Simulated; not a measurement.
## The (11-21) surface of wurtzite CdSe in its 1x1 cell (cut with top plane Cd, bottom plane Se), relaxed from an ideal cut (the real face may reconstruct), with unlike faces, outermost plane spacing 0.26 Å in the ideal cut, from a spin-polarised start (in the relaxation Se ended outermost)

Method: PBE (plane waves to 420 eV, PAW).

Model: 24-atom slab, Cd12Se12, 11.8 Å thick at the start, 4x4x1 mesh, Fermi-Dirac 0.025 eV, dipole correction, all atoms relaxed; no symmetry held; spin-polarised from one start with parallel moments (other orders not tried), no spin-orbit, no U. Its gap by band count is narrow, 0.11 eV on this mesh, and the smearing reaches across it. The starting moment vanished.

```
Quantity                                                                        Value
-----------------------------------------------------------  ------------------------
surface energy (mean of two unlike faces)                                   0.44 J/m²
surface energy before relaxation (mean of two unlike faces)                 0.74 J/m²
energy released by relaxation                                                 2.09 eV
cost                                                         roughly 120 core-minutes
```
